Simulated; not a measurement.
Input and output of a relaxation of cell and atoms for H4BrN (P-43m, 6 atoms in the cell).

Method of the run: LDA (PW92), default PAW files made with PBE (plane waves).

The change in words: atoms on their sites; basis.ecutwfc: 420 eV → 250 eV; relax: default → cell and atoms. Reference geometry:
```
CELL_PARAMETERS angstrom
      4.01210     0.00000     0.00000
      0.00000     4.01210     0.00000
      0.00000     0.00000     4.01210
ATOMIC_POSITIONS crystal
  H  0.14921 0.14921 0.85079
  H  0.14921 0.85079 0.14921
  H  0.85798 0.85798 0.85798
  H  0.85079 0.14921 0.14921
  Br 0.50000 0.50000 0.50000
  N  0.00000 0.00000 0.00000
```

Reference input (self-consistent single point, DFT, LDA (PW92), plane waves, default PAW files made with PBE): basis.ecutwfc = 420 eV; kpoints.mp_grid.grid = 6 6 6; hamiltonian.xc = lda; hamiltonian.pseudopotentials = {kind: paw} (the program's default PAW files); scf.occupations.method = fixed. This run's input differs from it in these lines:

Input:
```diff
@@ -8,3 +8,3 @@
     - { symbol: H, position_ang: [0.598645, 3.413455, 0.598645] }
-    - { symbol: H, position_ang: [3.442322, 3.442322, 3.442322] }
+    - { symbol: H, position_ang: [3.413455, 3.413455, 3.413455] }
     - { symbol: H, position_ang: [3.413455, 0.598645, 0.598645] }
@@ -13,3 +13,3 @@
 basis:
-  ecutwfc: 420.0
+  ecutwfc: 250.0
 kpoints:
@@ -21,2 +21,4 @@
   occupations: { method: fixed }
+relax:
+  cell: {}
 output:
```

Output, abridged:

```
   [... SCF lines of the steps left out ...]
relax step   1: F+E_penalty+E_count = -3131.90898412 eV  Δ(F+E_penalty+E_count) = +0.000e0 eV  max|allowed force component| = 2.334e-1 eV/Å  Δτ_max = 0.0000 Å  P = -0.784 GPa  Ω = 64.583 Å³  (6 SCF iters, dr2 threshold 1.00e-7 eV, accepted)
relax step   2: F+E_penalty+E_count = -3132.53905145 eV  Δ(F+E_penalty+E_count) = -6.301e-1 eV  max|allowed force component| = 1.812e-1 eV/Å  Δτ_max = 0.0397 Å  P = +6.254 GPa  Ω = 58.473 Å³  energy of the carried Pulay correction = +6.719e-1 eV  (6 [...]
   [... lines left out ...]
relax step  17: F+E_penalty+E_count = -3131.96977063 eV  Δ(F+E_penalty+E_count) = -3.039e-3 eV  max|allowed force component| = 7.045e-4 eV/Å  Δτ_max = 0.0002 Å  P = +0.006 GPa  Ω = 58.701 Å³  energy of the carried Pulay correction = +3.031e-3 eV  (4 [...]
relax step  18: F+E_penalty+E_count = -3131.96410798 eV  Δ(F+E_penalty+E_count) = +5.663e-3 eV  max|allowed force component| = 2.558e-4 eV/Å  Δτ_max = 0.0000 Å  P = +0.007 GPa  Ω = 58.701 Å³  stress off target by 7.03e-3 GPa  SCF on the basis [...]
basis re-selected at this cell: Δ(F+E_penalty+E_count) = +5.663e-3 eV, ΔP = +0.001 GPa vs the last step
the relaxation is at rest under the 24 symmetry operations that the run kept from its start: a minimum is not shown …
Stability not checked: this state was not tested for a lower state beside it, because too few of the mixer's solves of this state at the end of the SCF gave a …
Free energy (F): -3131.964108 eV
Internal energy: -3131.964108 eV  (E = F + TS)
   [... lines left out ...]
Fermi energy:    1.436026 eV
  cell:  # Å, volume = 58.7006 Å³
   [... lines left out ...]
    - { symbol: H, position: [0.8440443442196176, 0.8440443442196176, 0.8440443442196176] }
    - { symbol: H, position: [0.8440443442196176, 0.15595565578038256, 0.15595565578038256] }
    - { symbol: Br, position: [0.5000000000000001, 0.5000000000000001, 0.5000000000000001] }
    - { symbol: N, position: [-8.557381120952937e-20, 7.656604160852419e-20, -3.6031078404011816e-20] }
```

The run converged. 

Summary of the result:
| Property | Result |
|---|---|
| Free energy E − TS (on the zero of these files) | -3131.9641 eV |
| Top of the valence band (on the code's own zero) | 1.44 eV |
| Gap on the k-point mesh | 4.30 eV |
| Pressure | 0.01 GPa |
| Final cell | a = b = c = 3.886 Å, α = β = γ = 90.00° |
| Final volume per atom | 9.78 Å³ |
| Relaxation steps | 18 |

The starting cell comes from a database of computed structures (which also holds hypothetical and non-ambient phases and stackings), without a prior relaxation at this level. Its lattice was rescaled by up to half a per cent. The relaxation keeps the symmetry of its start, so its end need not be a minimum. The program's pressure includes its estimate of the finite-basis (Pulay) stress. Without the estimate this run gives -18.54 GPa. The cutoff of 250 eV is too low for these files, and the end of the relaxation rests on this large correction. The final cell, volume and gap are therefore not converged with the basis and should not be read as LDA's equilibrium values; part of the shrinkage can come from the small basis.
